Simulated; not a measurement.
Cell and atoms of liquid or glassy (it is in mid-quench) B$_{10}$Te$_{40}$: The frame is taken from the quench, at a set temperature of 978 K (mean kinetic temperature of the ramp that ends there 1086 K), run with the CHGNet potential and a short-range wall. The volume is set by the preparation, not predicted. It is a model cell: composition and starting density were chosen by hand, and all elements were melted together. Levels lie close to the Fermi energy in this frame, and no moments were tried. The stretch lasted under a few ps.

```yaml
crystal:
  lattice:
    - [11.42142, 0.00000, 0.00000]
    - [0.00000, 11.42142, 0.00000]
    - [0.00000, 0.00000, 11.42142]
  atoms:
    - { symbol: B, position: [0.16136, 0.74752, 0.01068] }
    - { symbol: B, position: [0.73926, 0.40963, 0.90026] }
    - { symbol: B, position: [0.38871, 0.27051, 0.22057] }
    - { symbol: B, position: [0.23086, 0.86129, 0.51414] }
    - { symbol: B, position: [0.23661, 0.94660, 0.64994] }
    - { symbol: B, position: [0.64347, 0.49950, 0.82526] }
    - { symbol: B, position: [0.65820, 0.65461, 0.98554] }
    - { symbol: B, position: [0.74354, 0.55088, 0.90207] }
    - { symbol: B, position: [0.14492, 0.74178, 0.56052] }
    - { symbol: B, position: [0.84633, 0.41790, 0.42929] }
    - { symbol: Te, position: [0.06883, 0.15650, 0.16684] }
    - { symbol: Te, position: [0.06366, 0.38589, 0.87209] }
    - { symbol: Te, position: [0.52655, 0.20059, 0.10957] }
    - { symbol: Te, position: [0.31214, 0.13190, 0.33595] }
    - { symbol: Te, position: [0.48332, 0.43650, 0.87514] }
    - { symbol: Te, position: [0.57783, 0.62822, 0.66977] }
    - { symbol: Te, position: [0.66360, 0.83721, 0.94433] }
    - { symbol: Te, position: [0.18549, 0.13015, 0.59091] }
    - { symbol: Te, position: [0.83425, 0.27007, 0.79345] }
    - { symbol: Te, position: [0.10867, 0.91349, 0.37700] }
    - { symbol: Te, position: [0.55032, 0.64157, 0.13153] }
    - { symbol: Te, position: [0.08664, 0.13444, 0.92906] }
    - { symbol: Te, position: [0.27310, 0.36171, 0.11323] }
    - { symbol: Te, position: [0.30421, 0.86299, 0.04091] }
    - { symbol: Te, position: [0.80255, 0.00935, 0.81660] }
    - { symbol: Te, position: [0.78402, 0.57224, 0.19475] }
    - { symbol: Te, position: [0.75089, 0.29041, 0.06687] }
    - { symbol: Te, position: [0.26993, 0.62560, 0.61627] }
    - { symbol: Te, position: [0.25536, 0.64719, 0.87441] }
    - { symbol: Te, position: [0.14158, 0.64248, 0.16508] }
    - { symbol: Te, position: [0.41294, 0.89833, 0.45228] }
    - { symbol: Te, position: [0.76231, 0.72746, 0.58483] }
    - { symbol: Te, position: [0.65735, 0.36983, 0.46001] }
    - { symbol: Te, position: [0.91332, 0.60143, 0.83969] }
    - { symbol: Te, position: [0.60558, 0.00527, 0.67190] }
    - { symbol: Te, position: [0.77256, 0.83748, 0.28230] }
    - { symbol: Te, position: [0.03252, 0.67783, 0.42084] }
    - { symbol: Te, position: [0.68541, 0.08693, 0.34171] }
    - { symbol: Te, position: [0.40952, 0.21353, 0.85742] }
    - { symbol: Te, position: [0.50499, 0.23187, 0.60234] }
    - { symbol: Te, position: [0.18278, 0.36983, 0.47668] }
    - { symbol: Te, position: [0.33964, 0.47002, 0.33374] }
    - { symbol: Te, position: [0.48075, 0.67372, 0.37995] }
    - { symbol: Te, position: [0.04064, 0.89730, 0.02036] }
    - { symbol: Te, position: [0.05779, 0.85034, 0.67718] }
    - { symbol: Te, position: [0.93855, 0.40069, 0.59955] }
    - { symbol: Te, position: [0.36669, 0.86934, 0.76137] }
    - { symbol: Te, position: [0.94437, 0.34949, 0.29006] }
    - { symbol: Te, position: [0.57487, 0.95317, 0.17346] }
    - { symbol: Te, position: [0.84868, 0.08018, 0.54207] }
```

These are PBE-D3(BJ), scalar-relativistic without spin-orbit coupling, PAW (unnamed code default set, large-core Te) (plane waves to 420 eV) values and carry that method's errors. Sampling: one k-point at (1/4, 1/4, 1/4); Fermi-Dirac width 0.1 eV; no spin polarisation. One k-point is coarse where levels lie close to the Fermi energy, as here: forces can move by some tenths of an eV/Å on a denser mesh.

Task: What static pressure (without the ions' kinetic part) does the frame have on this sampling and cutoff?

Result: 1.92 GPa

Task: List the forces that the calculation returns.

Result: 
| atom | Fx | Fy | Fz |
|---|---|---|---|
| B1 | -0.80 | -0.04 | -0.39 |
| B2 | 0.09 | -1.51 | 0.20 |
| B3 | 0.16 | -0.48 | 1.25 |
| B4 | 0.22 | 0.67 | 0.92 |
| B5 | -0.95 | -0.09 | -1.00 |
| B6 | -0.74 | 0.16 | -1.86 |
| B7 | 2.33 | -1.36 | -2.04 |
| B8 | 1.46 | 2.20 | 1.76 |
| B9 | 0.71 | -0.10 | -0.99 |
| B10 | -1.07 | -0.64 | 1.58 |
| Te11 | 0.44 | -0.46 | 0.24 |
| Te12 | 0.61 | 0.76 | 0.24 |
| Te13 | -0.23 | -0.23 | -0.01 |
| Te14 | -0.01 | 0.16 | -0.23 |
| Te15 | -2.06 | 0.54 | 0.86 |
| Te16 | -0.39 | -1.18 | 0.64 |
| Te17 | -0.29 | 0.63 | -0.33 |
| Te18 | -0.08 | -0.83 | 0.88 |
| Te19 | -0.49 | 1.28 | 0.04 |
| Te20 | -0.71 | 0.57 | -1.13 |
| Te21 | -1.34 | -0.66 | 0.44 |
| Te22 | 0.30 | -0.07 | -0.67 |
| Te23 | -1.45 | 0.75 | -1.42 |
| Te24 | 1.97 | 1.48 | 0.62 |
| Te25 | 0.56 | -0.72 | 0.50 |
| Te26 | -0.15 | 0.60 | 0.26 |
| Te27 | 0.55 | 0.66 | -0.45 |
| Te28 | 1.43 | -1.71 | 0.52 |
| Te29 | -0.46 | -1.18 | -0.22 |
| Te30 | -0.27 | -0.84 | 0.28 |
| Te31 | 0.64 | -0.31 | -0.14 |
| Te32 | 1.33 | 0.74 | -0.27 |
| Te33 | 0.39 | 0.71 | -0.87 |
| Te34 | 0.36 | 0.52 | -0.17 |
| Te35 | -0.04 | 0.02 | -1.05 |
| Te36 | 0.18 | -0.42 | 0.03 |
| Te37 | -1.08 | -0.22 | -0.80 |
| Te38 | 0.82 | 1.00 | 0.65 |
| Te39 | -0.12 | -1.13 | -0.49 |
| Te40 | -0.45 | -0.39 | 0.54 |
| Te41 | -0.90 | 0.25 | 0.48 |
| Te42 | 1.01 | -0.03 | -0.91 |
| Te43 | 0.11 | 0.57 | 1.47 |
| Te44 | -1.13 | -0.50 | -0.22 |
| Te45 | -1.28 | 1.32 | 2.04 |
| Te46 | 0.20 | 0.53 | -0.45 |
| Te47 | 0.49 | 0.13 | 0.59 |
| Te48 | 0.48 | 0.68 | -0.86 |
| Te49 | -0.19 | -1.49 | -0.27 |
| Te50 | -0.15 | -0.35 | 0.20 |
(forces in eV/Å)
